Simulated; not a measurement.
The parent structure is NiPbO$_{3}$ (space group R3c, No. 161; a = 5.390 Å, c = 13.001 Å (hexagonal axes); non-magnetic; a cell from a computed database, its experimental status unchecked). Axes: x lies along a and z along c of the hexagonal cell.

The values are results of PBEsol (PAW; 420 eV plane waves; no SOC), not measurements.

Modification: an isotropic linear strain of +1.01 %, atoms relaxed at fixed cell.

Problem. Predict the stress tensor and what it implies for the stiffness.

Solution. Stress of the strained cell less that of the base (GPa, compression positive):
```
   -4.9     0.0     0.0
    0.0    -4.9     0.0
    0.0     0.0    -3.2
```

Then B = −ΔP/(ΔV/V₀) with ΔV/V₀ = 0.0306 gives secant stiffness values (nonlinear terms included at this strain): B (at held cell shape, above the free-shape value) ≈ 142 GPa.

As a check, the harmonic strain energy −½ V₀ Δσ:ε is 4.5 meV/atom; the computed energy rise is 4.7 meV/atom.

No phonon test of stability was made. Starting moments died away, wholly or in part, for the base; another magnetic solution may exist. No Hubbard U is applied and the magnetic state is the run's own (NiPbO3 not spin-polarised; NiPbO3 non-magnetic); small cells can't hold the antiferromagnetic order that many such compounds have, so gaps and moments can be off. All final runs are without spin polarisation.
